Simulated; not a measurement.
```xyz
50
Lattice="4.3739 -0.0005 0.0580 -2.1873 3.7880 0.0318 1.6518 0.1395 28.2638" Properties=species:S:1:pos:R:3 pbc="T T T"
C      0.9603     2.2843     1.0434
C      0.9134     0.7695     1.1459
C      4.0992     1.4360     1.2196
C      1.2049     2.6856     2.5600
C      1.2072     0.2150     2.5313
C      3.4454     1.4375     2.5832
C      2.6741     2.7048     3.0469
C      2.6791     0.1758     3.0175
C      0.4965     1.4503     3.1875
C      2.6579     2.6832     4.6437
C      2.6572     0.1582     4.6069
C      0.4721     1.4247     4.6653
C     -0.2692     2.6835     5.1458
C      4.1056     0.1443     5.1608
C      1.9304     1.4140     5.1544
C     -0.2891     2.6568     6.6922
C      4.0856     0.1203     6.7091
C      1.9078     1.3889     6.7009
C      1.1645     2.6414     7.2268
C      1.1654     0.1191     7.1860
C      3.3536     1.3806     7.2356
C      1.1438     2.6165     8.7735
C      1.1447     0.0942     8.7321
C      3.3329     1.3555     8.7823
C      2.5946     2.6134     9.3063
C      2.5988     0.0843     9.2653
C      0.4073     1.3434     9.2623
C      2.5740     2.5883    10.8518
C      2.5772     0.0591    10.8102
C      0.3863     1.3189    10.8131
C     -0.3469     2.5784    11.3207
C      4.0158     0.0431    11.3726
C      1.8484     1.3189    11.3262
C     -0.3679     2.5464    12.8509
C      3.9808     0.0131    12.9720
C      1.8296     1.2969    12.8519
C      1.0391     2.4612    13.4535
C      1.1261     0.0282    13.3302
C      3.2576     1.3202    13.4509
C      0.6253     1.6968    14.9211
C      1.0742     0.3646    14.7634
C      3.4972     1.4890    14.9953
Cd     0.7785     2.3281    17.1607
Cd     2.9293     3.4050    20.5243
S      0.7534     2.1639    19.5880
S      2.9602     2.8838    15.9166
Cd     0.6578     2.0601    23.8321
Cd     2.9113     3.4069    27.3102
S      0.6772     2.0674    26.3105
S      2.8623     3.3457    23.0044
```

The first 42 atoms are the substrate (C-dia), the rest the film (CdS-wz).

Levels used, each named beside its values: PBE (plane waves to 420 eV, PAW); HSE06 (plane waves to 420 eV, PAW). Geometries and values that name no level are of the first. No spin–orbit coupling; PBE gaps are too small against experiment. Its k-point mesh 6×6×1, Fermi–Dirac width 0.05 eV. HSE06 ran on meshes of its own (9×9×9, 4×4×3); its edges and gaps are taken over the mesh and over extra points off it, mostly where PBE has its edges.

Q: Describe the bonding at the interfaces and give the band alignment.

A: A periodic stack without vacuum, wurtzite CdS (0 0 1) on diamond (1 1 1) (film strained to the substrate, started from cuts of the bulks and a machine-learned relaxation; metallic at this level, with no gap by band count; slabs C42 and Cd4S4, which can lie off the formulas): substrate slab C42, film Cd4S4, surface cells [[1, 1], [-2, 1]] and [[1, 0], [0, 1]], film strained by +4.2 and +4.2 %, outermost planes C/C and S/Cd as cut, which need not be the usual terminations and can put a slab off its formula.
The interface area is 16.6 Å² and the period is 28.23 Å. The heights between the nearest atoms of the two slabs at the two interfaces is 0.91 and 2.02 Å, the C–Cd contacts across the interfaces within 1.22 times the sum of covalent radii is 2, mean 2.29 Å and the C–S contacts across the interfaces within 1.22 times the sum of covalent radii is 2, mean 1.72 Å. The PBE gap of the stack on the mesh, by band count comes out as none or nearly none, so that the stack is metallic at this level, the two interfaces comes out as unlike, so that offsets are their mean and the Fermi level over the substrate's valence edge (PBE) is +0.56 eV. The valence offset, film less substrate (PBE, at the middle of a substrate layer that carries a field) is -0.79 eV and the conduction offset (PBE, at the middle of a substrate layer that carries a field) comes out as -3.98 eV. The valence offset, film less substrate (HSE06 edges on the PBE line-up, at the middle of a substrate layer that carries a field) is -0.79 eV and the conduction offset (HSE06 edges on the PBE line-up, at the middle of a substrate layer that carries a field) comes out as -4.14 eV. The spin-polarised check at this geometry is falls back to no moment and the slope of the mean potential energy in the substrate comes out as -6.4 MV/cm × e.
